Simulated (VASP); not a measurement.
# SiC: energy against strain

SiC (zinc blende, F-43m, 10.499 Å³/atom at rest, cube axes along x, y and z) under a strain ε along a cube axis (axis z), the other axes held. PBE in VASP (plane waves, PAW), 600 eV, 12×12×12 Γ-centred mesh, Gaussian smearing 0.05 eV; ions are relaxed within the symmetry of each cell.

Here s stands for strain and y for E less E0.

```csv
strain (%),E less E0 (meV/atom)
-1.50,2.86
-1.00,1.28
-0.50,0.32
0.00,0.00
0.50,0.31
1.00,1.24
1.50,2.80
3.00,?
```

### Question
Fit y against s with a parabola, and predict the withheld value at s = 3.00.

### Answer
Least squares gives y = 0.001 - 0.0193·s + 1.2576·s². Residuals (row less fit): 0.000, 0.002, -0.005, -0.001, 0.004, 0.001, -0.002; standard error 0.004 (degrees of freedom: 4). Twice the quadratic coefficient over the volume, 2 × 1.2576 meV × 10⁴ × 0.1602 / 10.499 Å³, is the elastic constant C11 = 384 ± 0.5 GPa. At the withheld row, y = 0.001 - 0.0193 × 3.0 + 1.2576 × 3.0² = 11.261 meV/atom. The calculation gives 11.15 meV/atom, 0.111 meV/atom below the prediction (1.0 % of the range of y in the table). The row lies outside the fitted rows, so this is an extrapolation. The fitted rows scatter only by rounding.

One order more, fitted to all 13 runs of the series, follows each within 0.01, so the miss is the next term of a smooth law. Rows are the converged runs of the series near zero and its far end; series whose fitted rows scatter by over a few per cent of the range, as at a crossing or softening among them, aren't shown in this form. Most that stay on the fit to the last digits aren't either.
